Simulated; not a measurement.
Input for antipolar orthorhombic HfO2 with Sr and one O vacancy, 48 sites:

Input:
```yaml
crystal:
  lattice:
    - [10.2115955, 0.0, 0.0]
    - [0.0, 10.0934914, 0.0]
    - [0.0, 0.0, 5.268725]
  atoms:
    - { symbol: Sr, position: [0.371785197, 0.140344129, 0.494767377] }
    - { symbol: Hf, position: [0.878202305, 0.114550787, 0.461354741] }
    - { symbol: Hf, position: [0.124443788, 0.884019483, 0.532850458] }
    - { symbol: Hf, position: [0.617700355, 0.888876978, 0.53724449] }
    - { symbol: Hf, position: [0.372167036, 0.885638315, 0.980282928] }
    - { symbol: Hf, position: [0.872697849, 0.88721539, 0.963204147] }
    - { symbol: Hf, position: [0.12764268, 0.112660898, 0.026846222] }
    - { symbol: Hf, position: [0.627028499, 0.110711256, 0.039229217] }
    - { symbol: Hf, position: [0.109095965, 0.392701312, 0.530888965] }
    - { symbol: Hf, position: [0.633420848, 0.386823299, 0.53648063] }
    - { symbol: Hf, position: [0.370106476, 0.619578878, 0.476071802] }
    - { symbol: Hf, position: [0.866733745, 0.623220548, 0.468090109] }
    - { symbol: Hf, position: [0.119434144, 0.614897341, 0.039862798] }
    - { symbol: Hf, position: [0.623090262, 0.62206253, 0.036558095] }
    - { symbol: Hf, position: [0.389205172, 0.39460135, 0.991993324] }
    - { symbol: Hf, position: [0.875799458, 0.382919623, 0.964030855] }
    - { symbol: O, position: [0.497027383, 0.480309394, 0.277880597] }
    - { symbol: O, position: [0.990773164, 0.479583805, 0.264952683] }
    - { symbol: O, position: [-0.001539086, 0.527656389, 0.743598915] }
    - { symbol: O, position: [0.502554557, 0.524272745, 0.751869908] }
    - { symbol: O, position: [0.2554653, 0.490522268, 0.751801507] }
    - { symbol: O, position: [0.75136914, 0.523192055, 0.760536954] }
    - { symbol: O, position: [0.245412094, 0.472941484, 0.25063691] }
    - { symbol: O, position: [0.746417075, 0.482998478, 0.233962845] }
    - { symbol: O, position: [0.240209447, 0.004299604, 0.759044748] }
    - { symbol: O, position: [0.750841233, 0.023885463, 0.732489986] }
    - { symbol: O, position: [0.24306409, 0.970764833, 0.250816371] }
    - { symbol: O, position: [0.751428268, 0.979641887, 0.257659269] }
    - { symbol: O, position: [-0.001927597, 0.980975459, 0.240327343] }
    - { symbol: O, position: [0.504387313, 0.974398588, 0.250619328] }
    - { symbol: O, position: [0.505079652, 0.008432149, 0.788011551] }
    - { symbol: O, position: [0.997858353, 0.022697463, 0.757169397] }
    - { symbol: O, position: [0.818278126, 0.29315704, 0.618520452] }
    - { symbol: O, position: [0.186449493, 0.705158616, 0.377037832] }
    - { symbol: O, position: [0.68711821, 0.713920626, 0.377874585] }
    - { symbol: O, position: [0.435544029, 0.7060866, 0.134017591] }
    - { symbol: O, position: [0.941762494, 0.714700857, 0.130851754] }
    - { symbol: O, position: [0.057864451, 0.291121166, 0.868582644] }
    - { symbol: O, position: [0.550826892, 0.280957841, 0.84107606] }
    - { symbol: O, position: [0.078210206, 0.210965506, 0.37993475] }
    - { symbol: O, position: [0.580387817, 0.226799616, 0.339225982] }
    - { symbol: O, position: [0.439985093, 0.784704723, 0.63442846] }
    - { symbol: O, position: [0.938944563, 0.790862438, 0.628431061] }
    - { symbol: O, position: [0.194371098, 0.767948375, 0.860679525] }
    - { symbol: O, position: [0.693920953, 0.787903727, 0.875688709] }
    - { symbol: O, position: [0.306030179, 0.219737019, 0.036105426] }
    - { symbol: O, position: [0.820993324, 0.209447977, 0.119341862] }
basis:
  ecutwfc: 420
  ecutrho_ratio: 4
  xc_grid: 2
kpoints:
  mp_grid: { grid: [2, 2, 4] }
hamiltonian:
  xc: pbe
  dispersion: none
  pseudopotentials: { kind: paw }
scf:
  n_extra_bands: 36
  occupations: { method: fermi_dirac, width: 0.01 }
output:
  forces: true
  stress: true
  eigenstates: { kpoints: [[0, 0, 0]], e_range: [-4.0, 6.0], localisation: true }
relax:
  f_tol: 0.03
  max_steps: 100
  cell: { stress_tol: 0.15 }
```

Method: PBE (plane waves to 420 eV, PAW). Scalar-relativistic, without spin–orbit coupling. Its k-point mesh 2×2×4, Fermi–Dirac width 0.01 eV.

Write the closing report of this run, without the band table and long remarks, to eight decimals at most.


```
SCF converged after 5 iterations
Free energy (F): -257037.936840 eV
Harris-Foulkes:  -257037.936840 eV  (|F-HF|=1.43e-9)
Internal energy: -257037.936840 eV  (E = F + TS)
E sigma→0 (E₀):  -257037.936840 eV
Fermi energy:    15.795868 eV
--- Per-component energies (eV) ---
  E_band       = -215.085740
  E_kinetic    = 11985.387961
  E_local      = -95699.922760  (includes V_loc(G=0)·N_el)
  E_nonlocal   = -16956.573501
  E_hartree    = 43648.374892
  E_xc         = -6961.032007
  E_vxc        = -7074.096103  (∫ρ·V_xc dr)
  E_paw        = -111499.842130  (= ΣΔE_a)
  E_vpaw       = 20233.286770  (= ΣTr[D̂ρ^β])
  E_aug_tail   = 0.076604  (compensation charges beyond the density's cutoff)
  E_ewald      = -81554.405899
  E_smearing   = 0.000000  (= −TS)
  E_closure    = 0.000000  (closes the sum)
  Σ components = -257037.936840   (vs F -257037.936840, Δ=0.00e0)
--- Forces (eV/Å), atoms counted from 1 ---
  atom   1  Sr     0.00000235     0.00296106     0.00298742
  atom   2  Hf     0.00444764     0.00686701    -0.00372392
  atom   3  Hf     0.00212551     0.00180869     0.00168606
  atom   4  Hf    -0.00365971    -0.00048128     0.00194986
  atom   5  Hf    -0.00150564    -0.00138574     0.00223031
  atom   6  Hf     0.00438718    -0.00324541     0.00347848
  atom   7  Hf     0.00306433     0.00919142     0.00550102
  atom   8  Hf    -0.00432195     0.00575822     0.00195534
  atom   9  Hf    -0.00028963    -0.00104908     0.00246658
  atom  10  Hf    -0.00140017    -0.00587892    -0.00115795
  atom  11  Hf    -0.00199858    -0.00367133     0.00069615
  atom  12  Hf     0.00541181     0.00094274     0.00156797
  atom  13  Hf     0.00407851    -0.00107350    -0.00463636
  atom  14  Hf    -0.00300919    -0.00142704     0.00124700
  atom  15  Hf    -0.00670970    -0.00816168    -0.00124539
  atom  16  Hf     0.00712907    -0.00571556    -0.00116817
  atom  17  O      0.00360626     0.00339418     0.00211212
  atom  18  O     -0.00093922    -0.00132237     0.00142064
  atom  19  O     -0.00070792    -0.00043281    -0.00065827
  atom  20  O      0.00213191     0.00158046    -0.00079068
  atom  21  O     -0.00092808    -0.00205448     0.00228636
  atom  22  O     -0.00084396     0.00132488     0.00019071
  atom  23  O     -0.00212240    -0.00164740    -0.00174142
  atom  24  O     -0.00287830     0.00062601    -0.00047163
  atom  25  O      0.00039256     0.00707219    -0.00567376
  atom  26  O     -0.00098658     0.00005962    -0.00155002
  atom  27  O      0.00074475    -0.00612331    -0.00503733
  atom  28  O     -0.00148525    -0.00289190     0.00040179
  atom  29  O     -0.00239784     0.00010827    -0.00129283
  atom  30  O      0.00278516     0.00130457    -0.00090022
  atom  31  O      0.00071650    -0.00303975     0.00316903
  atom  32  O      0.00319460    -0.00123562     0.00209025
  atom  33  O     -0.00047013    -0.00073054    -0.00170586
  atom  34  O      0.00030792     0.00213918     0.00071038
  atom  35  O     -0.00048042     0.00053399    -0.00116682
  atom  36  O      0.00036626     0.00101245    -0.00032480
  atom  37  O     -0.00103673     0.00190015    -0.00115462
  atom  38  O     -0.00039283    -0.00143788    -0.00093780
  atom  39  O     -0.00126178    -0.00133935    -0.00120933
  atom  40  O     -0.00093818    -0.00075243    -0.00172934
  atom  41  O     -0.00172143     0.00094846    -0.00236075
  atom  42  O      0.00129949     0.00172496    -0.00020465
  atom  43  O     -0.00350286     0.00067354     0.00047073
  atom  44  O      0.00026196     0.00184783     0.00010205
  atom  45  O     -0.00010997    -0.00050573    -0.00010352
  atom  46  O     -0.00170957     0.00105645     0.00073103
  atom  47  O      0.00136015     0.00077858     0.00148422
  max |Σ_I F_I| component: 1.18e-5 eV/Å
--- Stress (GPa, compression-positive) ---
        0.020067      -0.004308      -0.020391
       -0.004308       0.013849       0.007756
       -0.020391       0.007756       0.026150
  P = ⅓ Tr σ = 0.0200 GPa (0.200 kbar)
--- Relaxed structure (14 steps of the walk, 13 accepted, 2 SCFs on fresh bases) ---
  F+E_penalty+E_count = -257037.93683995 eV   max|allowed force component| = 9.191e-3 eV/Å   (the final SCF, on the basis selected at the relaxed cell)
  cell:  # Å, volume = 556.9581 Å³
    - [10.31908514, 0.01530830, -0.13594015]
    - [0.01513125, 10.15587602, 0.01505683]
    - [-0.07013901, 0.00785955, 5.31546616]
  atoms:
    - { symbol: Sr, position: [0.37473542, 0.14435569, 0.49493227] }
    - { symbol: Hf, position: [0.87343862, 0.11366050, 0.46787660] }
    - { symbol: Hf, position: [0.12527408, 0.88664899, 0.54354044] }
    - { symbol: Hf, position: [0.61212651, 0.88636558, 0.53732354] }
    - { symbol: Hf, position: [0.37364252, 0.88887994, 0.97811281] }
    - { symbol: Hf, position: [0.86846167, 0.89148530, 0.96754481] }
    - { symbol: Hf, position: [0.12714233, 0.10843615, 0.04049732] }
    - { symbol: Hf, position: [0.62478808, 0.11165354, 0.04196792] }
    - { symbol: Hf, position: [0.09816756, 0.37739705, 0.55754683] }
    - { symbol: Hf, position: [0.63257241, 0.38901470, 0.53393673] }
    - { symbol: Hf, position: [0.37380608, 0.61766954, 0.44477473] }
    - { symbol: Hf, position: [0.86816325, 0.62276601, 0.48254463] }
    - { symbol: Hf, position: [0.10567296, 0.63471032, 0.05357635] }
    - { symbol: Hf, position: [0.62545567, 0.62225636, 0.03746322] }
    - { symbol: Hf, position: [0.38919077, 0.38966196, 0.96763676] }
    - { symbol: Hf, position: [0.87507613, 0.38339479, 0.97946949] }
    - { symbol: O, position: [0.50034492, 0.47877161, 0.26333246] }
    - { symbol: O, position: [0.99565723, 0.48119919, 0.27962753] }
    - { symbol: O, position: [0.00528112, 0.52734748, 0.76261494] }
    - { symbol: O, position: [0.50105296, 0.53121228, 0.74425274] }
    - { symbol: O, position: [0.28625504, 0.41294795, 0.61705478] }
    - { symbol: O, position: [0.75335819, 0.52267134, 0.76936099] }
    - { symbol: O, position: [0.25779742, 0.51258390, 0.12537707] }
    - { symbol: O, position: [0.74899856, 0.48249116, 0.24098804] }
    - { symbol: O, position: [0.23907116, 0.01227247, 0.76281651] }
    - { symbol: O, position: [0.74705566, 0.02451959, 0.73417198] }
    - { symbol: O, position: [0.24211077, 0.96790786, 0.25711220] }
    - { symbol: O, position: [0.74906520, 0.97889805, 0.26197982] }
    - { symbol: O, position: [-0.00447631, 0.97863794, 0.24984449] }
    - { symbol: O, position: [0.50262019, 0.98031354, 0.25039372] }
    - { symbol: O, position: [0.50411650, 0.00874700, 0.78717433] }
    - { symbol: O, position: [0.99549367, 0.02259624, 0.76576192] }
    - { symbol: O, position: [0.82063841, 0.29464313, 0.62550927] }
    - { symbol: O, position: [0.18538144, 0.70352957, 0.39958337] }
    - { symbol: O, position: [0.68826969, 0.71292262, 0.38508748] }
    - { symbol: O, position: [0.44763873, 0.71696923, 0.14157781] }
    - { symbol: O, position: [0.93050820, 0.72010511, 0.15617435] }
    - { symbol: O, position: [0.05227048, 0.28633585, 0.88435744] }
    - { symbol: O, position: [0.55299909, 0.28112369, 0.83282530] }
    - { symbol: O, position: [0.07034559, 0.20543747, 0.38631472] }
    - { symbol: O, position: [0.58300365, 0.22805233, 0.33779075] }
    - { symbol: O, position: [0.43507184, 0.78494736, 0.63185940] }
    - { symbol: O, position: [0.94279905, 0.78671729, 0.65386412] }
    - { symbol: O, position: [0.19535976, 0.77638169, 0.87317527] }
    - { symbol: O, position: [0.69279410, 0.78840733, 0.87672815] }
    - { symbol: O, position: [0.30136004, 0.22345980, 0.06127646] }
    - { symbol: O, position: [0.81770470, 0.21035982, 0.12619932] }
```

Cost: very roughly 40 core-minutes.
